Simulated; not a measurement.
The slab is alpha-Al2O3(0001), fully hydroxylated, (sqrt3 x sqrt3)R30 cell, 3 oxygen layers, lowest OH layer fixed; cell 8.3 x 8.3 Å at 120°; about 4 Å thick over the host's atoms, 18 atoms held. Computed with PBE-D3(BJ) (plane waves to 420 eV, PAW). Sampling: 1x1x1 k points. The slab states were run without spin polarisation. No spin-orbit coupling. No Hubbard U. Results hold for this slab, coverage and mesh. No zero-point or entropy terms are included. Each state was relaxed from one prepared geometry.

One H2 a cell is brought to the surface left by an earlier step (WF6 exchanges a ligand with a surface O-H group and HF forms), after HF has left. Relaxed result near the molecule:

```csv
atom,x (Å),y (Å),z (Å)
O(0),-6.447,5.472,6.140
O(1),-1.792,2.884,6.141
O(2),-4.116,6.982,6.169
O(3),-4.111,4.338,6.772
O(4),-6.360,8.321,6.162
O(6),-1.679,5.422,6.079
O(7),-4.060,1.297,6.149
O(8),-6.484,2.817,6.156
H(48),-6.417,5.459,7.108
H(50),-3.144,7.001,6.251
H(52),-5.981,8.439,7.048
H(54),-1.711,5.139,7.006
H(55),-4.606,2.102,6.160
H(56),-6.529,2.912,7.120
W(a0),-4.090,4.199,8.570
F(a2),-4.111,4.328,10.456
F(a3),-5.634,3.085,8.675
F(a4),-2.536,5.266,8.681
F(a5),-5.319,5.648,8.676
F(a6),-3.094,2.641,8.699
H(c0),-5.192,8.823,8.958
H(c1),-5.195,8.069,8.925
```

Q: What is the adsorption energy against the free H2 and the slab before, and how much of it is dispersion?

A: -0.14 eV (negative: bound); the D3 term gives -0.09 eV of it. Its closest contacts to the rest of the cell: H(c1)...H(52) 2.07 Å, H(c0)...H(52) 2.10 Å, H(c1)...F(a5) 2.44 Å.
